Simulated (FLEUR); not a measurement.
FLEUR run on SbAs (R-3m, 2 atoms in the cell): self-consistent single point.

Computed with FLEUR with PBEsol, all-electron FLAPW (FLEUR), scalar-relativistic valence.

```xyz
2
Lattice="2.0128 1.1621 3.6123 -2.0128 1.1621 3.6123 0.0000 -2.3241 3.6123" Properties=species:S:1:pos:R:3 pbc="T T T"
As     0.0000     0.0000     0.0000
Sb     0.0000     0.0000     5.4185
```

Reference input (self-consistent single point, DFT, LDA (Perdew-Zunger), all-electron FLAPW (FLEUR), scalar-relativistic valence): Kmax = 3.9 1/bohr; GmaxXC = 15.6 1/bohr; xcFunctional = pz; jspins = 1; l_soc = F; mode = gauss; fermiSmearingEnergy = 0.00183747 Htr; mesh (inpgen div1-3) = 7 7 7; inpgen gamma flag = false; Gmax = 15.6 1/bohr; numbands = 0; maxIterBroyd = 25. This run's input differs from it in these lines:

```diff
@@ -14,3 +14,3 @@
 &comp jspins=1 /
-&exco xctyp='pz' /
+&exco xctyp='PBEs' /
 &kpt div1=7 div2=7 div3=7 /
@@ -27,3 +27,3 @@
       <coreElectrons ctail="T" frcor="F" kcrel="0" coretail_lmax="0"/>
-      <xcFunctional name="pz" relativisticCorrections="F"/>
+      <xcFunctional name="PBEs" relativisticCorrections="F"/>
       <magnetism jspins="1"/>
```

Output (repeated stretches shortened):

```
 Iteration:     1   Distance:       3.92764966 me/bohr^3
 Iteration:     2   Distance:       3.57614852 me/bohr^3
 Iteration:     3   Distance:       1.95305332 me/bohr^3
 Iteration:     4   Distance:       1.19713034 me/bohr^3
 Iteration:     5   Distance:       0.67099890 me/bohr^3
   [... 6 lines left out ...]
 Iteration:    12   Distance:       0.00027774 me/bohr^3
 Iteration:    13   Distance:       0.00005873 me/bohr^3
 Iteration:    14   Distance:       0.00002611 me/bohr^3
 Iteration:    15   Distance:       0.00000936 me/bohr^3
 Run finished successfully
 Stop message:
   Structural relaxation: Done

[file out, last iteration]
             iter=     16
[...]
          total density-effective poten   -1.4372956695E+04
          total charge density-energy d   -2.5012551351E+02
 Updated energy parameters for spin:           1
[...]
 fermi energy and band-weighting factors:

[...]
FERMIE:
          first approx. to ef    (T=0)  :   0.273713 htr   (energy of the highest occ. eigenvalue)
          number of occ. states  (T=0)  :        659
          first approx. to seigv (T=0)  : -17.581632 htr
          sum of weights of occ. states :  15.011662
          sum of semicore charge        :   0.000000 e
          fermi energy=   0.27382 har   work function=  -7.45093 ev
          number of valence electrons=  30.00001
     band-weighting factor for spin=    1
   [... lines left out ...]
          total moment                 =     0.00000
 Direct bandgap for spin            1 :    7.6076138388012637E-003  Htr
 ---->    free energy=                     -8740.3409042888 htr
   [... lines left out ...]
      extrapolation for T->0
 ---->    total electron energy=           -8740.3409042888 htr
 ***** TOTAL FORCES ON ATOMS *****
 TOTAL FORCE FOR ATOM TYPE=  1  X=  0.000   Y=  0.000   Z=  0.000
                       FX_TOT= 0.000000 FY_TOT= 0.000000 FZ_TOT= 0.000000
 TOTAL FORCE FOR ATOM TYPE=  2  X=  0.000   Y=  0.000   Z= 10.239
                       FX_TOT= 0.000000 FY_TOT= 0.000000 FZ_TOT= 0.000000
 Structural relaxation: Done
```

The run converged in 15 iterations. FLEUR gives forces in its relaxation mode, with a further iteration, so its stop message speaks of a relaxation. 

The starting cell comes from a database of published, mostly measured structures (it also holds non-ambient and calculated ones), without a prior relaxation at this level. Here As and Sb sit exactly half a cell diagonal apart, without the shift that forms the puckered layers of real SbAs (as in arsenic and antimony). Both atoms are on inversion centres, so the forces are zero by symmetry and don't show that this arrangement is stable. Spin-orbit coupling is off. Values depend on the basis (sphere radii, cutoffs, local orbitals), which need not be converged. No gap is read from this output. The log's line on a gap gives a spacing of levels on this mesh, which the program prints for metals too.

Cost on one core of a shared machine: roughly 2 min.
